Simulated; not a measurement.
Starting geometry of a relaxation of a model of amorphous selenium (Se₈₄), as a machine-learned potential (CHGNet) left it. It is a model cell: composition and starting density were chosen by hand, and all elements were melted together.

```
Se
1.0
   13.83574     0.00000     0.00000
    0.00000    13.83574     0.00000
    0.00000     0.00000    13.83574
Se
84
Cartesian
 11.02260   8.01935   4.92146
 12.29285   4.93027  10.23042
 11.94509   6.85483   0.43637
  1.12187   7.73246  11.43330
  7.85804  10.85003   9.27639
  1.90532   4.09906   5.52356
  1.53131   8.65723   1.98537
  8.78828   0.76956   6.31008
 12.47784   3.13583   3.85097
  6.08079   9.42841   2.17552
  5.70881   1.12227   2.61563
  1.44369   0.43919   0.38845
 10.39819   5.04933  11.65559
 10.65766  10.93199   4.37766
  9.32323   1.63281  10.93516
 13.43333  10.01349  10.27091
  7.94826  10.80465   1.55119
  0.45610   2.22015   8.56688
 11.22588  12.69758   2.84297
  1.12530  11.99063  13.61921
  0.46221  12.73367   1.94593
  6.18090   5.80826   7.25290
  3.15564   4.17635   0.17858
  8.99204   3.23197   9.30985
  3.96166   6.95697  11.77830
 11.12804   2.20021   2.00607
  0.79930   8.07621   7.18064
  3.29944   3.22024  10.98569
  4.39668   9.59106  10.62164
  0.70208   7.05010   3.58221
 12.55851  11.94315   9.17459
  6.62306   7.41193   8.97706
  3.61662  12.73430  12.12328
 12.91231   1.17795   5.17594
  9.72289   8.06629  13.54906
  9.73772   0.59885   3.34428
  6.08155  10.82521   7.71427
  1.45772  13.06341   8.06911
  1.53982   5.95327   0.19661
  7.62429   6.13958   2.66137
  6.36823   4.62451   1.31352
  3.83258   0.21617   3.84173
  5.95339   4.66040   3.67000
  8.97886   7.27486   9.20939
  2.26783  10.79640   8.22544
  5.42889   0.21833  11.22362
 13.29150   2.78906  10.65030
  7.26548   2.63823   6.29832
 12.99274   6.42799   6.69482
  2.73227   9.10924  12.43141
 12.63780   3.77948   0.51018
  7.08144   9.74025   5.81714
  5.92571  11.95579   1.83777
  5.41309   3.69943  11.95685
  5.29232   3.23171   9.63136
  3.31805   2.29392   5.95251
  4.33070   0.91363  13.19856
  6.03193   0.06429   4.71700
 10.78797   8.60579   7.23793
 10.93765   8.64544   1.71484
  4.19602   6.62437   6.28046
  0.58063   1.59349   3.43249
  8.51583  13.66032   8.48726
 12.70064   9.70418   4.39148
 12.09928   1.20025   8.53979
  6.31022   9.62139  12.01674
 10.90648   3.08695  12.99484
  7.81564  13.65145  13.49689
  2.92822   5.55865   2.11929
  9.15240  12.09746  12.30061
  3.43500  12.79226   6.70063
  8.21425   3.95340   4.58244
 10.65909   2.86404   7.62472
  5.35060  10.32610   4.33135
  1.70791  11.30495   5.92751
 11.84267   8.42556  12.43560
  3.43710   4.47340   7.35869
  9.67396  11.62702   7.89337
 12.74680  11.90599  11.56748
  9.73744   6.41851   7.09913
  0.92051   5.99415   8.30425
 10.18865   0.12408  13.36124
  2.45990   8.53058   4.16882
  6.14022   7.29300  12.62193
```

Computed with PBE-D3(BJ), scalar-relativistic without spin-orbit coupling, PAW (unnamed code default set, large-core Se) (plane waves to 420 eV). Sampling: the zone centre alone; Fermi-Dirac width 0.05 eV; no spin polarisation. The cell may change its volume, not its shape.

Bonds are counted up to Se-Se 2.70 Å.

Q: What does the relaxation do?

A: The energy falls by 344 meV/atom in 123 steps, and the largest force component goes from 2.24 to 0.015 eV/Å. The calculation finished and met its thresholds. The volume changes by -8.3 %, to 2428.3 Å³ (the energy change holds a step of up to some meV/atom where a fresh plane-wave basis is taken at the new cell). Stress components of up to 0.3 GPa stay. Mean coordination at one set of cut-offs (metal atoms count anions alone where O, N, F or Cl are present): Se 2.07 to 1.98. A later run seeded with moments lost them.

Q: Which 12 atoms move most, and how (Å, apart from the cell's own change and a common shift)?

A: 
| atom | dx | dy | dz |
|---|---|---|---|
| Se11 | -2.85 | -0.04 | -2.09 |
| Se57 | -3.09 | -1.30 | -0.45 |
| Se12 | -1.92 | -1.54 | 0.43 |
| Se32 | 1.84 | 1.08 | -1.23 |
| Se40 | -2.09 | 1.20 | -0.06 |
| Se69 | -0.65 | -1.36 | 1.69 |
| Se53 | -1.51 | 1.21 | -1.09 |
| Se80 | 1.64 | 0.09 | 1.45 |
| Se20 | -0.02 | -2.10 | 0.48 |
| Se7 | -2.02 | 0.03 | -0.07 |
| Se25 | 1.73 | -0.96 | 0.06 |
| Se56 | 0.81 | 1.37 | 1.18 |
